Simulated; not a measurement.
For CsCl-type NaH (model structure), LDA (PAW) gives:

* **lattice parameter a**: 2.873 Å
* **enthalpy of formation**: -0.150 eV/atom

What does r²SCAN (plane waves, PAW) give for the same quantities?


- lattice constant a: 2.932 Å (goes up by 2.1 %)
- formation enthalpy: -0.132 eV/atom (moves by +0.018 eV/atom)

Changes are worked out from the printed values.

Unless a cell is named, each level is at its own relaxed cell (LDA 11.86, r²SCAN 12.60 Å³/atom).

The program's density-functional and Hartree–Fock values are scalar-relativistic unless marked +SOC, with PAW data made under PBE.

A model structure was made by putting elements into a prototype or built by hand; it is no filed structure, need not be a known phase, and can be a saddle point held by its symmetry.
